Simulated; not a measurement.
Results of r²SCAN+rVV10 (PAW) for WO3 (P6/mmm, No. 191, 12 atoms in the cell; start COD 1004057; the formula has other measured phases).

Numerical settings: plane-wave cutoff 560 eV, 6×6×10 k mesh (along the axes of the cell as run), Fermi–Dirac smearing 0.01 eV, no spin polarisation, scalar-relativistic PAW data made under PBE.

Cell (relaxed at this level):

```
CELL_PARAMETERS angstrom
      7.36930     0.00000     0.00000
     -3.68465     6.38200     0.00000
      0.00000     0.00000     3.79198
ATOMIC_POSITIONS crystal
  W  0.50000 0.00000 0.00000
  W  0.50000 0.50000 0.00000
  W  0.00000 0.50000 0.00000
  O  0.50000 0.00000 0.50000
  O  0.50000 0.50000 0.50000
  O  0.00000 0.50000 0.50000
  O  0.21395 0.42789 0.00000
  O  0.78605 0.21395 0.00000
  O  0.57211 0.78605 0.00000
  O  0.78605 0.57211 0.00000
  O  0.21395 0.78605 0.00000
  O  0.42789 0.21395 0.00000
```

Question: Give the computed band gap and direct gap at Γ.

Answer: 
* **band gap**: 0.98 eV (on the SCF k mesh)
* **direct gap at Γ**: 2.05 eV

Note: the relaxation could not lower the start's symmetry, so the cell can be a saddle point above a distorted one.

Spin–orbit coupling is not included.

Static lattice: no zero-point or thermal effects.

It cost roughly 5 core-minutes of CPU time.

The program is a quantum-chemistry and plane-wave code.
